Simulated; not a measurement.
Defect migration in fcc Cu: Ag-vacancy pair (Ag on one host Cu site, one Cu site vacant), neutral cell. The step: one Cu atom jumps into the vacancy from a nearby Cu site (Ag-vacancy distance between ideal sites 2.57 → 4.45 Å); the atom moves 2.46 Å along (0.48, -0.47, 0.01) of the unit cell; the moving atom starts with neighbours Cu at 2.52, 2 Cu at 2.53, 2 Cu at 2.54, 2 Cu at 2.56, 3 Cu at 2.58, Cu at 2.58 Å and ends with Ag at 2.63; Cu at 2.49, Cu at 2.51, 2 Cu at 2.54, Cu at 2.56, Cu at 2.57, Cu at 2.58, Cu at 2.62, Cu at 2.64, Cu at 2.67 Å. A PBE band (plane-wave PAW, a 3×3×3 k-point mesh shifted by half a step, 32 host sites, 17 SCF runs with any check of the saddle's order, static, no finite-size correction) gives a forward barrier of 0.74 eV. The saddle point's order was not checked. Forms of the defect that were not tried may lie lower.

Single points at the band's start and saddle point can refine it. Rough cost of one point, in units of the band's mean SCF on the same machine:

```tsv
Level	Cost of one point
PBE, a 5×5×5 k-point mesh shifted by half a step	about 4
r2SCAN at 500 eV, a 3×3×3 k-point mesh shifted by half a step	about 3
```

### Question
Which of these move the barrier by more than 0.1 eV, and how far does each move it?

### Answer
Not one does. PBE, a 5×5×5 k-point mesh shifted by half a step: -0.01 eV; r2SCAN at 500 eV, a 3×3×3 k-point mesh shifted by half a step: +0.01 eV. Each functional is compared with PBE at the same k-points.

The program is a quantum-chemistry and plane-wave code.
